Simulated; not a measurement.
**V_O+Gd_Zr+Gd_Zr (metastable polar orthorhombic ZrO2 host)**

Level of theory: PBE, PAW (plane waves to 420 eV). The supercell holds 96 host sites (2×2×2 repeats of the unit cell), with a 2×2×2 shifted k-point sampling for the final energies. Sites at the start: the O(1,3-fold) site; Zr 2.16 Å away; Zr 2.18 Å away. Charged cells carry a point-charge image correction with potential alignment at far atoms. Dielectric constants: PBE linear response of the host. These values are not converged in cell size to better than tenths of an eV.  Spin–orbit coupling is left out, and no Hubbard U is applied to the open shells. Each state is the lowest found from its start.

The name describes the start; the neighbours show where the atoms ended.

Charges from +1 to −1 were run; one beyond them could lie lower near a band edge.

```
charge  moment (μB)  point group  largest move off a lattice site (Å)  neighbours of the last Gd atom of the defect at the end (Å)  image correction with alignment (eV)
------  -----------  -----------  -----------------------------------  -----------------------------------------------------------  ------------------------------------
+1†            13.0            –                                 0.38       O 2.15, O 2.17, O 2.26, O 2.30, O 2.34, O 2.38, O 2.91                                  0.12
0              14.0           C1                                 0.38       O 2.15, O 2.19, O 2.27, O 2.28, O 2.34, O 2.38, O 2.95                                  0.00
−1             13.0           C1                                 0.20       O 2.19, O 2.20, O 2.29, O 2.30, O 2.38, O 2.38, O 3.06                                 -0.02
```

† Not settled in this cell, so no level is given: charge +1: carriers not clearly localised, level within 0.1 eV of a band edge or past it.

Point groups are those of the whole cell at tolerances of 0.03 and 0.1 Å ("near" where only the looser one holds); none is given for unsettled states.

Starting moments that weren't kept: charge +1 began with 7 μB and ended with 13.0; charge 0 began with 6 μB and ended with 14.0; charge −1 began with 7 μB and ended with 13.0.

Transition levels above the valence-band maximum: ε(0/−1) = 2.88 eV. With a charge missing or unsettled, these needn't be thermodynamic levels.

Flagged in the runs: a host whose relaxation on this sampling wasn't shown to rest, a strain field that reaches the edge of the cell.

All states together cost about 7 core-hours (a rough figure).
